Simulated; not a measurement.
**Al2O3 under a change: Al vacancy, other atoms started on their host sites**

The parent structure is a 20-atom supercell of Al2O3 in the corundum structure (space group R-3c, No. 167; a = 4.7589 Å, c = 12.9952 Å (hexagonal axes)) at its relaxed geometry.

Modification: one Al atom is removed, atoms relaxed at fixed cell.

Method: r2SCAN (PAW, spin-orbit coupling left out). Γ-centred 5×4×5 mesh, Fermi–Dirac width 0.01 eV.

```json
[
 {"quantity": "pressure", "base": "0.0 GPa", "changed": "5.8 GPa", "shift": "+5.8 GPa"},
 {"quantity": "gap of the supercell", "base": "7.14 eV", "changed": "0.27 eV", "shift": "-6.87 eV"},
 {"quantity": "total moment of the cell", "base": "–", "changed": "3.0 μB", "shift": "–"},
 {"quantity": "energy gained by relaxation", "base": "–", "changed": "1.31 eV", "shift": "–"}
]
```

Final structure:

```
CELL_PARAMETERS angstrom
      4.75889     0.00000     0.00000
      0.00000     5.49509     4.33172
      0.00000    -2.74755     4.33172
ATOMIC_POSITIONS crystal
  Al 0.49818 0.85049 0.20300
  Al 0.99012 0.16381 0.34270
  Al 0.50700 0.65609 0.79264
  Al 0.99176 0.63971 0.29788
  Al 0.51678 0.14938 0.79135
  Al 0.00119 0.85537 0.71347
  Al 0.49396 0.35955 0.19952
  O  0.80585 0.74696 0.99795
  O  0.33112 0.24894 0.49889
  O  0.84410 0.40516 0.29883
  O  0.35054 0.90535 0.84990
  O  0.33700 0.59947 0.14651
  O  0.84099 0.08280 0.65422
  O  0.21136 0.21828 0.04066
  O  0.69434 0.74462 0.49343
  O  0.17002 0.62346 0.62956
  O  0.65139 0.09384 0.15221
  O  0.60686 0.40417 0.83933
  O  0.15744 0.90063 0.35413
```

The magnetic state is the one reached from the starting moments; the real material's order can differ, and small cells can't hold many antiferromagnetic ones. In so small a cell the defect repeats every few ångströms: this is an ordered compound, not a dilute defect. The defect cell has no symmetry (P1) before or after relaxation, so none held the atoms in place. The defect cell is spin-polarised and ends with 3.0 μB.
